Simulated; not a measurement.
## Response to strain in Ag

The parent structure is Ag in the fcc (Cu type) structure (space group Fm-3m, No. 225; a = 4.1043 Å; relaxed with 0.1 eV smearing).

Strains are applied to the cell and any free atomic positions relax.

Computed with Kohn–Sham DFT with the r2SCAN functional, run with PAW and 500 eV plane waves, no spin-orbit coupling.

Candidates:
(a) isotropic strain −2.50 %
(b) isotropic strain −1.00 %
(c) isotropic strain −3.00 %
(d) isotropic strain −1.50 %

Notes on the quantities. energy relative to the base: free energy F.

**Question.** Order them by energy relative to the base, lowest first.

**Answer.** (b) isotropic strain −1.00 % (+5.2 meV/atom), (d) isotropic strain −1.50 % (+12 meV/atom), (a) isotropic strain −2.50 % (+35 meV/atom), (c) isotropic strain −3.00 % (+52 meV/atom)

No phonon test of stability was made.
